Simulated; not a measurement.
Start from HgS in the zinc blende structure (space group F-43m, No. 216; a = 5.876 Å). Axes: x, y, z lie along the cube axes.

All numbers come from Kohn–Sham DFT with the PBEsol functional, run with PAW and 420 eV plane waves, no SOC.

For the base:

| Property | Result |
|---|---|
| Shortest interatomic distance | 4.808 bohr |
| Band gap | zero |
| Pressure | 0.0 GPa |

The change: the cell is compressed by 1.26 % along x with no lateral relaxation; the atoms relax in the strained cell.

Q: What happens to the shortest interatomic distance?

A: The shortest interatomic distance drops by 0.020 bohr, from 4.808 bohr to 4.788 bohr.

Q: Estimate the effect on the energy relative to the base.

A: The energy increases by 0.9 meV/atom.

Q: Predict the new band gap.

A: The band gap stays zero.

Q: Estimate the effect on the pressure.

A: The pressure (mean of the normal stresses, compression positive) goes from zero to 0.8 GPa.

With Hg present, leaving out spin-orbit coupling can change the band edges. Whether these cells are dynamically stable was not tested. All final runs are without spin polarisation. Gaps under 0.05 eV, about the width of the smearing, are given as zero. A zero or small gap of HgS can be the functional's error rather than a property of the material.
